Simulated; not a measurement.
Input:

```
Sn
1.0
    0.00000     3.33043     3.20839
    3.33043     0.00000     3.20839
    3.33043     3.33043     0.00000
Sn
2
Cartesian
  0.00000   0.00000   0.00000
  1.66522   1.66522   1.60420
```

Level of theory: PBEsol, rigid bands (plane waves, PAW, scalar-relativistic). Condition of this run: biaxial stress xx = yy = -1 GPa (compression positive) (the target of the relaxation). Cell: cell and atoms relaxed with PBEsol, then loaded as said.

Problem. Is this a good metal at this level?

Solution. No, it is a semimetal with few carriers. No gap shows at this level. r2SCAN without spin-orbit coupling opens one on the same cell, but that doesn't make the missing gap an error: this is grey (diamond-type) tin under strain, and unstrained grey tin is a zero-gap semimetal in experiment. On a 12 × 12 × 12 k-mesh, which is coarse for so small a Fermi surface, N(E_F) is roughly 0.15 states/eV a cell at 300 K and the Drude plasma energy along the best axis is roughly 1.4 eV, against 9 to 13 eV for Cu, Ag and Al at such levels.

Spin-orbit coupling is left out; it can open or close a small gap.
